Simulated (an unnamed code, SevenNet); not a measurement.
For ZrSi (Cmcm, No. 63; start mp-11322), the machine-learned potential SevenNet-0 (trained on PBE and PBE+U data) gives:

- volume per atom: 17.82 Å³/atom
- enthalpy of formation: -0.929 eV/atom

Problem. What does PBE-D4 (plane waves, PAW; the unnamed code) give for the same quantities?

Solution. 
- equilibrium volume per atom: 17.35 Å³/atom (drops by 2.6 %)
- formation enthalpy: -1.001 eV/atom (moves by -0.072 eV/atom)

Changes are worked out from the printed values.

Unless a cell is named, each level is at its own relaxed cell (SevenNet-0 17.82, PBE-D4 17.35 Å³/atom).

Caveats: the relaxation could not lower the start's symmetry, so the cell can be a saddle point above a distorted one (SevenNet-0, PBE-D4). The unnamed code's density-functional and Hartree–Fock values are scalar-relativistic unless marked +SOC, with PAW data made under PBE.

A start named mp-… is a Materials Project structure, which can be a computed phase never made.
